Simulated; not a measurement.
We look at the reaction energy. Reaction: 3/5 Cu(BN)8 (Cm) + Cu (fcc) → 8/5 Cu(BN)3 (Amm2). A negative value means that the right-hand side lies lower.

Cu(BN)3 (Amm2), 14 atoms in the cell; this is a structure built by hand that this text hasn't matched to a measured one; metallic (partly filled levels) with PBE; spin state with PBE: run without spin, k-point mesh 10×10×6 on the run's own vectors.
```
CELL_PARAMETERS angstrom
      0.00000     3.76726     2.17529
      0.00000    -3.76726     2.17529
      9.61937     0.00000     0.00000
ATOMIC_POSITIONS crystal
  B  0.05151 0.05151 0.00000
  N  0.05571 0.72238 0.00000
  N  0.02967 0.02967 0.50000
  B  0.03124 0.69821 0.50000
  B  0.38904 0.72658 0.00000
  N  0.38904 0.38904 0.00000
  N  0.36458 0.69943 0.50000
  B  0.36431 0.36431 0.50000
  B  0.72658 0.38904 0.00000
  N  0.72238 0.05571 0.00000
  N  0.69943 0.36458 0.50000
  B  0.69821 0.03124 0.50000
  Cu 0.38916 0.38916 0.24018
  Cu 0.38916 0.38916 0.75982
```

Cu(BN)8 (Cm), 17 atoms in the cell; this is a structure built by hand that this text hasn't matched to a measured one; metallic (partly filled levels) with PBE; spin state with PBE: run without spin, k-point mesh 8×8×5 on the run's own vectors.
```xyz
17
Lattice="4.3512 -2.5122 -0.0040 -4.3512 -2.5122 0.0040 0.0064 0.0000 -7.8263" Properties=species:S:1:pos:R:3 pbc="T T T"
B     -4.2737    -2.5122     0.2265
N     -0.6471    -3.7692     0.2296
N     -4.2623    -2.5122    -4.3272
B     -0.6375    -3.7664    -4.3601
B      0.0649    -2.5122     0.2178
N     -0.6471    -1.2552     0.2296
N      0.0795    -2.5122    -4.3671
B     -0.6375    -1.2580    -4.3601
B     -2.0918    -3.7573     0.2187
N     -2.8244    -2.5122     0.2316
N      2.2692    -1.2480    -4.3692
B     -2.8097    -2.5122    -4.3581
B     -2.0918    -1.2671     0.2187
N      1.5278    -2.5122     0.1880
N      2.2692    -3.7764    -4.3692
B      1.5395    -2.5122    -4.2110
Cu     1.5349    -2.5122    -1.9951
```

Cu (fcc, Fm-3m), 1 atom in the cell; spin state with PBE: run without spin, k-point mesh 28×28×28 on the run's own vectors. Conventional cell: a = b = c = 3.5631 Å, α = β = γ = 90.00°.

Computed with an electronic-structure code (plane waves, PAW), the program's default PAW set, cutoff 420 eV, 500 eV for r2SCAN. The structures are at rest with PBE+D3(BJ); other levels are single points on them. Neutral cells; Fermi-Dirac smearing of at most 0.10 eV in the solids, energies taken to zero width. The lattices are those relaxed with PBE+D3(BJ), so at other levels the solids can be strained, which adds to the spread. Larger cells are relaxed on a coarser mesh till forces fall under 0.03 eV/Å, which some starts already meet. A dispersion term (D3(BJ), or D4 for r2SCAN) was computed beside these levels and is taken off wherever the name lacks it. No zero-point or thermal terms. Cells are local rest points, mostly with their start's symmetry. The d electrons get no Hubbard U. No magnetic state was tried: the odd electron on each widely spaced Cu between the BN layers could spin-polarise, which would lower the energy of those cells and might open a gap.

**Question.** Give the value at the level PBE.

**Answer.** 2.77 eV, for 3/5 Cu(BN)8 (Cm) + Cu (fcc) → 8/5 Cu(BN)3 (Amm2).

**Question.** What do the other levels give, and how wide is the spread?

**Answer.** 
| Method | value (eV) | less PBE |
|---|---|---|
| r2SCAN | 3.05 | 0.28 |
| r2SCAN+D4 | 3.14 | 0.37 |

The levels shown span 0.37 eV, from PBE (2.77) to r2SCAN+D4 (3.14).

The program is a code for electronic structure.
